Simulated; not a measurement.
Data:

```
CELL_PARAMETERS angstrom
      0.00000     3.35255     3.25863
      3.35255     0.00000     3.25863
      3.35255     3.35255     0.00000
ATOMIC_POSITIONS crystal
  Tl 0.00000 0.00000 0.00000
  Br 0.50000 0.50000 0.50000
```

These are PBEsol with spin-orbit coupling, rigid bands (plane waves, PAW) values and carry that method's errors. Condition of this run: biaxial stress xx = yy = -1 GPa (compression positive) (the target of the relaxation). Cell: rocksalt-type TlBr (not the CsCl-type phase that is stable at ambient conditions), cell and atoms relaxed with PBEsol, then loaded as said.

What conductivity effective mass do dilute holes have at 300 K?

0.47 (x), 0.47 (y), 0.32 (z) mₑ.

What conductivity effective mass do dilute electrons have at 300 K?

0.33 (x), 0.33 (y), 0.31 (z) mₑ.

And the band gap?

1.73 eV at this level; semilocal functionals usually fall short of the measured gap.

Rigid bands, one relaxation time for all states, no polarons.
